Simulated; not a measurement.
Starting structure for CO on the (0001) surface of 4H silicon carbide (H on every top atom; a constructed slab, bottom: 1 H on 1 bottom sites), one in a cell of 33 Å², started at the site 'hollow H-H-H over C at depth 7.2 Å'.

Host crystal: 4H silicon carbide, with a band gap (PBE, scalar-relativistic without spin-orbit coupling).

```xyz
42
Lattice="6.1882 0.0000 0.0000 -3.0941 5.3591 0.0000 0.0000 0.0000 30.0000" Properties=species:S:1:pos:R:3 pbc="T T T"
C      0.0000     0.0000    10.7097
C     -1.5470     2.6796    10.7097
C      3.0941     0.0000    10.7097
C      1.5470     2.6796    10.7097
Si     1.5470     0.8932    11.3439
Si     0.0000     3.5727    11.3439
Si     4.6411     0.8932    11.3439
Si     3.0941     3.5727    11.3439
C      1.5470     0.8932    13.2432
C      0.0000     3.5727    13.2432
C      4.6411     0.8932    13.2432
C      3.0941     3.5727    13.2432
Si     0.0000     0.0000    13.8752
Si    -1.5470     2.6796    13.8752
Si     3.0941     0.0000    13.8752
Si     1.5470     2.6796    13.8752
C      0.0000     0.0000    15.7706
C     -1.5470     2.6796    15.7706
C      3.0941     0.0000    15.7706
C      1.5470     2.6796    15.7706
Si     0.0000     1.7864    16.4084
Si    -1.5470     4.4659    16.4084
Si     3.0941     1.7864    16.4084
Si     1.5470     4.4659    16.4084
C      0.0000     1.7864    18.3117
C     -1.5470     4.4659    18.3117
C      3.0941     1.7864    18.3117
C      1.5470     4.4659    18.3117
Si     0.0000     0.0000    18.9297
Si    -1.5470     2.6796    18.9297
Si     3.0941     0.0000    18.9297
Si     1.5470     2.6796    18.9297
H      0.0000     0.0000     9.6073
H     -1.5470     2.6796     9.6073
H      3.0941     0.0000     9.6073
H      1.5470     2.6796     9.6073
H      0.0000     0.0000    20.4290
H     -1.5470     2.6796    20.4290
H      3.0941     0.0000    20.4290
H      1.5470     2.6796    20.4290
C      1.5470     0.8932    21.8690
O      1.5470     0.8932    23.0190
```

Level of theory: PBE with D3(BJ) dispersion (plane waves to 420 eV, PAW).

Model: 42-atom slab, 10.8 Å thick at the start with caps and adatoms under the adsorbate (thin: gaps and levels are the slab's own), 4x4x1 mesh, Fermi-Dirac 0.01 eV, dipole correction, 20 atoms held, the rest relaxed; start symmetry kept, larger cells not searched; no spin, no spin-orbit, no U. Held atoms (counted from 1): 1, 2, 3, 4, 5, 6, 7, 8, 9, 10, 11, 12, 13, 14, 15, 16, 33, 34, 35, 36.

**Question.** Which atoms move most when this structure relaxes, how far, and what energy is gained?

**Answer.** the energy falls by 0.27 eV. At the end no host atom lies within bonding distance. In D3-corrected PBE it is, or lies within 0.03 eV of, the lowest of the starts that converged. Moves over a fifth of the largest (Å, atoms counted from 1):

```
atom    Δx    Δy    Δz
----  ----  ----  ----
C41   0.00  0.00  1.07
O42   0.00  0.00  1.05
```

Path of the relaxation:

| step | E − E_final (eV) |
|---|---|
| 1 | 0.272 |
| 2 | 0.113 |
| 4 | 0.027 |
| 5 | 0.009 |
| 6 | 0.001 |
| 7 | 0.001 |
| 9 | 0.000 |
| 10 | 0.000 |
